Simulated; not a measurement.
**Cu-slab (√3×√3) on hBN (√3×√3), started at antiparallel, shifted by (2/3,1/3) (the planes next to the gap being B/N below and Cu above; layers strained to one cell); the local minimum reached from a spacing of 3.1 Å, and another start can end elsewhere**

Method: PBE+D3(BJ) (plane waves to 420 eV, PAW). Scalar-relativistic, without spin–orbit coupling. Its k-point mesh 9×9×1, Fermi–Dirac width 0.05 eV. A dipole correction is on.

- gap between facing atomic planes: 3.06 Å
- step of the vacuum level across the stack (top less bottom): +1.05 eV
- in-plane strain of Cu-slab against the same thin slab relaxed alone: +0.8 %
- interaction energy of the frozen layers: -34.2 meV/Å²
- end of the close start of the same cell: spacing 3.06 Å, energy 0.0 meV/Å² against this one
- interaction energy without the D3 term at this geometry: +5.8 meV/Å²
- work functions of the lower and upper faces: 3.79 and 4.85 eV
- electron and hole barriers of hBN, by shifting the isolated sheet's edges rigidly with the potential inside it: 2.52 and 2.16 eV
- work function of the free Cu-slab face: 4.88 eV
- electron barrier by the Schottky–Mott rule, from the layers frozen as in the stack: 3.78 eV

```
CELL_PARAMETERS angstrom
      4.34540     0.00000     0.00000
     -2.17270     3.76323     0.00000
      0.00000     0.00000    27.28300
ATOMIC_POSITIONS crystal
  B  0.33333 0.33333 0.33051
  B  0.66667 0.00000 0.33051
  B  0.00000 0.66667 0.33051
  N  0.33333 0.00000 0.33007
  N  0.66667 0.66667 0.33007
  N  0.00000 0.33333 0.33007
  Cu 0.33333 0.00000 0.44278
  Cu 0.66667 0.66667 0.44278
  Cu 0.00000 0.33333 0.44278
  Cu 0.00000 0.66667 0.51871
  Cu 0.33333 0.33333 0.51871
  Cu 0.66667 0.00000 0.51871
  Cu 0.00000 0.00000 0.59433
  Cu 0.33333 0.66667 0.59433
  Cu 0.66667 0.33333 0.59433
  Cu 0.33333 0.00000 0.67063
  Cu 0.66667 0.66667 0.67063
  Cu 0.00000 0.33333 0.67063
```
